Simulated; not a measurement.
PbO: response to strain

The parent structure is PbO (space group P4/nmm, No. 129; layered, stacked along the Cartesian z axis).

```
CELL_PARAMETERS angstrom
      4.03423     0.00000     0.00000
      0.00000     4.03423     0.00000
      0.00000     0.00000     4.99370
ATOMIC_POSITIONS crystal
  Pb 0.50000 0.00000 0.76226
  Pb 0.00000 0.50000 0.23774
  O  0.50000 0.50000 0.00000
  O  0.00000 0.00000 0.00000
```

Cartesian axes are those of the cell as printed.

Strains are applied to the cell and any free atomic positions relax; under biaxial strain the out-of-plane vector relaxes too.

Level of theory: PBE-D3(BJ), no spin-orbit coupling.

Notes on the quantities. band gap: an upper bound: an edge found on the path is not a true extremum; the base alone.

```json
[
 {"case": "base", "band gap": "1.27 eV", "out-of-plane strain": "–", "shortest interatomic distance": "2.341 Å"},
 {"case": "biaxial strain +0.60 %, plane normal [001], relaxed out of plane", "band gap": "1.30 eV", "out-of-plane strain": "-0.86 %", "shortest interatomic distance": "2.346 Å"},
 {"case": "biaxial strain +1.20 %, plane normal [001], relaxed out of plane", "band gap": "1.34 eV", "out-of-plane strain": "-1.74 %", "shortest interatomic distance": "2.352 Å"},
 {"case": "biaxial strain +1.80 %, plane normal [001], relaxed out of plane", "band gap": "1.37 eV", "out-of-plane strain": "-2.70 %", "shortest interatomic distance": "2.357 Å"},
 {"case": "biaxial strain +2.40 %, plane normal [001], relaxed out of plane", "band gap": "1.41 eV", "out-of-plane strain": "-3.66 %", "shortest interatomic distance": "2.363 Å"},
 {"case": "biaxial strain +3.00 %, plane normal [001], relaxed out of plane", "band gap": "1.43 eV", "out-of-plane strain": "-4.64 %", "shortest interatomic distance": "2.368 Å"}
]
```

With Pb present, leaving out spin-orbit coupling can change the band edges. Whether these cells are dynamically stable was not tested. The program warned that a D3 coordination switch lies within reach, so dispersion energies are less smooth here.
